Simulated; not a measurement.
Take Rh in the fcc (Cu type) structure (space group Fm-3m, No. 225; a = 3.8320 Å; relaxed with 0.1 eV smearing) as the base. Axes: x, y, z lie along the cube axes.

Structures relaxed with DFT with PBE, PAW potentials and a 420 eV plane-wave cutoff, no SOC.

Base:

Simulated powder pattern, Cu Kα, λ = 1.54184 Å (kinematic, ideal powder, no thermal factors, no anomalous dispersion; the 14 strongest lines at most, above 2 %, up to 2θ = 90°):

| 2θ (°) | I/Imax (%) | hkl |
|---|---|---|
| 40.79 | 100 | (111) |
| 47.45 | 48 | (200) |
| 69.36 | 29 | (220) |
| 83.71 | 35 | (311) |
| 88.36 | 10 | (222) |

After one change:

Simulated powder pattern, Cu Kα, λ = 1.54184 Å (kinematic, ideal powder, no thermal factors, no anomalous dispersion; the 14 strongest lines at most, above 2 %, up to 2θ = 90°):

| 2θ (°) | I/Imax (%) |
|---|---|
| 40.35 | 100 |
| 41.07 | 32 |
| 47.15 | 63 |
| 68.39 | 20 |
| 69.39 | 19 |
| 82.51 | 12 |
| 82.98 | 23 |
| 83.92 | 11 |
| 87.23 | 10 |
| 89.10 | 3.3 |

Question: Which of these changes matches the shifts?
(A) biaxial strain +0.42 %, plane normal [111], relaxed out of plane
(B) biaxial strain +1.25 %, plane normal [111], relaxed out of plane
(C) biaxial strain −0.83 %, plane normal [111], relaxed out of plane
(D) biaxial strain +1.67 %, plane normal [111], relaxed out of plane

Answer: B, biaxial strain +1.25 %, plane normal [111], relaxed out of plane. Its volume per atom is 14.33 Å³ against 14.07 Å³, and its space group is R-3m (No. 166).

Whether these cells are dynamically stable was not tested. All final runs are without spin polarisation. Rh lies near a magnetic instability that expansion can trigger; it was not tested.
